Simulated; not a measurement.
Input and output of a self-consistent single point for BiPbBrO2 (I4mm, 5 atoms in the cell) (unnamed code).

Method of the run: HSE06, default PAW files made with PBE (plane waves; the unnamed code).

```
BiPbBrO2
1.0
   -1.99853     1.99853     6.57547
    1.99853    -1.99853     6.57547
    1.99853     1.99853    -6.57547
Bi Pb Br O
1 1 1 2
Direct
  0.34043   0.34043   0.00000
  0.65217   0.65217   0.00000
  0.99405   0.99405   0.00000
  0.75667   0.25667   0.50000
  0.25667   0.75667   0.50000
```

Reference input (self-consistent single point, DFT, HSE06, plane waves, default PAW files made with PBE): basis.ecutwfc = 420 eV; kpoints.mp_grid.grid = 4 4 4; hamiltonian.xc = hse06; hamiltonian.pseudopotentials = {kind: paw} (the program's default PAW files); scf.occupations.method = fixed. This run's input differs from it in these lines:

Unnamed-code input:
```diff
@@ -13,3 +13,3 @@
 basis:
-  ecutwfc: 420.0
+  ecutwfc: 295.0
 kpoints:
```

Log, with long lists cut:

```
   [... inner SCF lines left out ...]
SCF 1 stopped early in 5 iterations: F = -28220.731015 eV  dr2 = 2.51e-5
Functional: x = pbe(κ = 0.804, μ = 0.2195149727645171) + 0.25 (exact − pbe) at short range (hse, ω = 0.20786987370883472 Å⁻¹), c = pbe(β = 0.06672455060314922); HSE06 as pw.x's `hse` composes it (authors' and Libxc's form: `xc: wpbeh`)
Exchange kernel: α = 0.2500, screened, ω = 0.2079 Å⁻¹, Wigner–Seitz truncation, v(0) = 1038.7572 eV·Å³, q-mesh 4×4×4, nearest image of the exchange supercell L = 15.99 Å, pair-density grid 24×24×40, without the augmentation charges, whose exchange [...]
   [... lines left out ...]
hybrid outer 2: dexx = +9.070e-7 eV, tail = 1.82e-8 eV, Δε = 3.35e-3 eV (about 7.20e-5 eV left of the loop's levels), ΔF = 2.91e-2 eV/Å (tail 2.94e-3)
Exchange kernel: α = 0.2500, screened, ω = 0.2079 Å⁻¹, Wigner–Seitz truncation, v(0) = 1038.7572 eV·Å³, q-mesh 4×4×4, nearest image of the exchange supercell L = 15.99 Å, pair-density grid 24×24×40, without the augmentation charges, whose exchange [...]
SCF 4 converged in 2 iterations: F = -28229.285659 eV  dr2 = 5.96e-10
hybrid outer 3: dexx = +4.401e-10 eV, tail = 1.24e-9 eV, Δε = 6.72e-5 eV (about 2.13e-5 eV left of the loop's levels), ΔF = 6.76e-4 eV/Å (tail 4.31e-4)
the search or the solves at the SCF's close seem to have found levels that the self-consistency loop had missed (the run counts 1) …
hybrid SCF converged: 3 outer / 14 inner (+5 warm-up), last move |dexx| = 4.40e-10 eV, tail = 1.24e-9 eV
Stability not checked (fock_operator)
Free energy (F): -28229.285659 eV
Frozen-core exchange: fock
Internal energy: -28229.285659 eV  (E = F + TS)
E sigma→0 (E₀):  -28229.285659 eV
Fermi energy:    6.661603 eV
--- Forces (eV/Å), atoms counted from 1 ---
   [... lines left out ...]
  atom   5  O      0.00000000     0.00000000     0.19366925
--- Stress (GPa, compression-positive) ---
       -2.560115       0.000000      -0.000000
        0.000000      -2.560115      -0.000000
       -0.000000       0.000000      -1.807966
  P = ⅓ Tr σ = -2.3094 GPa (-23.094 kbar)
  The stress holds the Pulay correction. Without it, at fixed plane waves, as pw.x and ABINIT print it: P = -14.2371 GPa
```

The run converged, with 19 iterations in all over 4 SCF loops. Against the reference run the free energy rises by 230 meV/atom, the pressure moves little (-2.40 to -2.31 GPa), the largest force, on Bi, moves little (0.746 to 0.743 eV/Å), but those on Pb (0.525 to 0.435 eV/Å) and O (0.148 to 0.194 eV/Å) change clearly, and the gap on the mesh hardly changes (2.772 to 2.767 eV).

The starting cell comes from a database of computed structures (which also holds hypothetical and non-ambient phases and stackings), without a prior relaxation at this level. Its lattice was rescaled by a random factor within 2.5 % of one. Spin-orbit coupling is off. The unnamed code's pressure includes its estimate of the finite-basis (Pulay) stress. Without the estimate this run gives -14.24 GPa. The cutoff lies below the one recommended for these files.

Cost on one core of a shared machine: roughly 50 s.
